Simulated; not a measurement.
# Migration barriers: N vacancy in rock-salt TiN, neutral cell

Consider N vacancy in rock-salt TiN, neutral cell. Calculation: PBE, PAW (plane waves to 420 eV).

Cell of 64 host sites held at the relaxed PBE lattice; a 2×2×2 k-point mesh shifted by half a step; Fermi-Dirac width 0.10 eV, spin-restricted; finite-size errors left in. No zero-point or tunnelling terms. Forms of the defect that were not tried may lie lower.

Barriers: single points on a 4×4×4 k-point mesh shifted by half a step at the bands' geometries.

| Route | Start site over the lowest site run (eV) | Hop (Å) | Forward barrier (eV) | Backward barrier (eV) | Neighbours at the start | Neighbours at the saddle | Saddle order | Forward, on the band's own sampling (eV) |
|---|---|---|---|---|---|---|---|---|
| one N atom jumps into the vacancy from a nearby N site | 0.00 | 2.98 | 3.47 | 3.47 | 2 Ti at 2.09, 2 Ti at 2.12, 2 Ti at 2.13 Å | 2 Ti at 1.82, 2 Ti at 2.13 Å | not checked, on a symmetry element | 3.45 |

Paths come from climbing-image nudged elastic band runs.  A band can be held on a symmetry element, so unchecked saddle points there may be too high.
